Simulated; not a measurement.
**Worked sum: energy change from cell B to cell A (1 Mg replaced by Zn, in a slab cell with eight atoms a plane)**

This concerns the energy change from cell B to cell A (1 Mg replaced by Zn, in a slab cell with eight atoms a plane). Reaction: cell B + Zn (hcp) → cell A + Mg (hcp). Negative: the products are lower in energy.

A: a slab of MgO (rock salt, Fm-3m) cut along (100), 48 atoms, oblique cell of 6.02 × 8.51 Å (36.2 Å²), symmetry P4mm within 0.02 Å, 10.7 Å thick under 16 Å of vacuum, in-plane vectors held at the crystal's; planes from bottom to top: Mg4O4 × 5 | Mg3ZnO4, its two faces unlike (dipole correction applied); added, foreign or displaced atoms, within the planes: Zn bound to 5 O at 2.14–2.16 Å; spin state with PBE: run without spin.

B: a slab of MgO (rock salt, Fm-3m) cut along (100), 48 atoms, oblique cell of 6.02 × 8.51 Å (36.2 Å²), symmetry P4/nmm within 0.02 Å, 10.7 Å thick under 16 Å of vacuum, in-plane vectors held at the crystal's; planes from bottom to top: Mg4O4 × 6; all atoms within 0.5 Å of the crystal's sites, so no reconstruction; spin state with PBE: run without spin.

The program with PAW potentials; structures come from PBE relaxations, nuclei static, no net charge. The program runs with its PAW set soft_1. Other levels take these structures. The lattices are those relaxed with PBE, so at other levels the solids can be strained, which adds to the spread. Larger cells are relaxed from a start prepared with the learned potential CHGNet, on a coarser mesh till forces fall under 0.03 eV/Å, which some starts already meet. A dispersion term (D3(BJ), or D4 for r2SCAN) was computed beside these levels and is taken off wherever the name lacks it. Space groups of crystals are read within 0.01 Å. Cell A has symmetry P4mm within 0.02 Å and got no random move, so less symmetric positions, which may lie lower, weren't tried.

Total energies of the cells in eV, at zero smearing width. They compare only within one column; the weights balance every element.

```
cell                      atoms  weight           PBE        PBEsol
------------------------  -----  ------  ------------  ------------
A: MgO(100) slab with Zn     48      +1  -61248.00116  -60782.26912
B: MgO(100) slab             48      −1  -59855.35509  -59416.03870
Mg (hcp)                      2    +1/2   -3847.60560   -3824.10326
Zn (hcp)                      2    −1/2   -6638.06343   -6561.77919
```

PBE: (-61248.00116) − (-59855.35509) + 1/2 × (-3847.60560) − 1/2 × (-6638.06343) = 2.583 eV.

PBEsol: (-60782.26912) − (-59416.03870) + 1/2 × (-3824.10326) − 1/2 × (-6561.77919) = 2.608 eV.

What follows from the PBE value: Per mole of the reaction as written, 2.583 eV × 96.485 = 249.2 kJ.
